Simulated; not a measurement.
Here is the system:

```yaml
crystal:
  lattice:
    - [0.02737, 2.75978, 2.75978]
    - [2.75978, 0.02737, 2.75978]
    - [2.75978, 2.75978, 0.02737]
  atoms:
    - { symbol: Al, position: [0.99932, 0.99932, 0.99932] }
    - { symbol: P, position: [0.75068, 0.75068, 0.75068] }
```

Method: r2SCAN with spin-orbit coupling, rigid bands (plane waves, PAW). Condition of this run: uniaxial stress along [111] of -2 GPa (compression positive) (the target of the relaxation). How the cell was made: cell and atoms relaxed with r2SCAN, then loaded as said.

### Question
What conductivity effective mass do dilute electrons have at 300 K, taken from the conductivity averaged over directions?

### Answer
0.34 mₑ.

### Question
What conductivity effective mass do dilute holes have at 300 K, taken from the conductivity averaged over directions?

### Answer
0.63 mₑ. This is an average: under this load holes are heavier along [111] than across it.

### Question
And the band gap?

### Answer
1.87 eV at this level; semilocal functionals usually fall short of the measured gap.

Rigid bands, one relaxation time for all states, no polarons.
